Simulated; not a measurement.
# Lu: transverse stress against strain

Lu (hcp, P6_3/mmc, 29.181 Å³/atom at rest, c along z) under a strain ε along a direction in the basal plane (axis x), the other axes held. PBE in a plane-wave DFT program (PAW, default set), 420 eV, 19×19×11 Γ-centred mesh, Fermi-Dirac smearing 0.10 eV; ions are relaxed within the symmetry of each cell. Stress is positive for a compressed cell.

Here s stands for strain and y for stress zz.

| strain (%) | stress zz (GPa) |
|---|---|
| -1.50 | 0.34 |
| -1.00 | 0.22 |
| -0.50 | 0.11 |
| 0.00 | 0.00 |
| 0.50 | -0.10 |
| 1.00 | -0.21 |
| 1.50 | -0.31 |
| 3.00 | ? |

Q: Using a straight line, estimate the missing y at s = 3.00 from the other rows, showing the fit.

A: Means: s 0, y 0.007. About the means, the sum of products is -1.5100 and the sum of squares of s is 7.0000; the slope is their ratio. Least squares gives y = 0.007 - 0.2157·s. Residuals (row less fit): 0.009, -0.003, -0.005, -0.007, 0.001, -0.001, 0.007; standard error 0.007 (degrees of freedom: 5). The slope gives the elastic constant C13 = 22 ± 0.2 GPa. At the withheld row, y = 0.007 - 0.2157 × 3.0 = -0.640 GPa. The calculation gives -0.60 GPa, 0.040 GPa above the prediction (4.3 % of the range of y, this row included). The row lies outside the fitted rows, so this is an extrapolation. From the scatter of the fitted rows alone, a prediction at this place has a standard error of 0.010 GPa, so the miss is 4.0 times that.

One order more, fitted to all 13 runs of the series, follows each within 0.01, so the miss is the next term of a smooth law. In a metal these values are sensitive to mesh and smearing; energies are taken to zero smearing, stresses follow the free energy. Rows are the converged runs of the series near zero and its far end; series whose fitted rows scatter by over a few per cent of the range, as at a crossing or softening among them, aren't shown in this form. Most that stay on the fit to the last digits aren't either.
